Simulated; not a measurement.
Subject: the surface energy of the Ag(110) slab, the mean of its two faces. Reaction: 13 Ag (fcc) → cell A.

Cell A: a slab of Ag (fcc, Fm-3m) cut along (110), 13 atoms, rectangular cell of 4.15 × 2.93 Å (12.2 Å²), symmetry Pmmm within 0.02 Å, 17.4 Å thick under 16 Å of vacuum, in-plane vectors held at the crystal's; planes from bottom to top: Ag × 13; all atoms within 0.5 Å of the crystal's sites, in a cell too small to show a reconstruction; spin state with PBE: run without spin, k-point mesh 11×16×1.
```
CELL_PARAMETERS angstrom
      4.14848     0.00000     0.00000
      0.00000     2.93342     0.00000
      0.00000     0.00000    33.60053
ATOMIC_POSITIONS crystal
  Ag 0.00000 0.00000 0.24103
  Ag 0.50000 0.50000 0.28085
  Ag 0.00000 0.00000 0.32613
  Ag 0.50000 0.50000 0.36925
  Ag 0.00000 0.00000 0.41288
  Ag 0.50000 0.50000 0.45645
  Ag 0.00000 0.00000 0.50000
  Ag 0.50000 0.50000 0.54355
  Ag 0.00000 0.00000 0.58712
  Ag 0.50000 0.50000 0.63075
  Ag 0.00000 0.00000 0.67387
  Ag 0.50000 0.50000 0.71915
  Ag 0.00000 0.00000 0.75897
```

Reference: Ag (fcc, Fm-3m), 1 atom in the cell, the relaxed perfect crystal repeated, atoms not moved again, k-point mesh 11×16×31 on the run's own vectors.

Plane-wave PAW calculations with the program, its PAW set soft_1, cutoff 420 eV. The structures are at rest with PBE, within the held lattices. Neutral cells; Fermi-Dirac smearing of at most 0.10 eV in the solids, energies taken to zero width. A dispersion term (D3(BJ), or D4 for r2SCAN) was computed beside these levels and is taken off wherever the name lacks it. Nuclei at rest; no vibrational terms. No structure search was made; lower ones may exist. Values are for these cell sizes.

**Question.** What value does PBE give?

**Answer.** 0.88 J/m², for 13 Ag (fcc) → cell A.
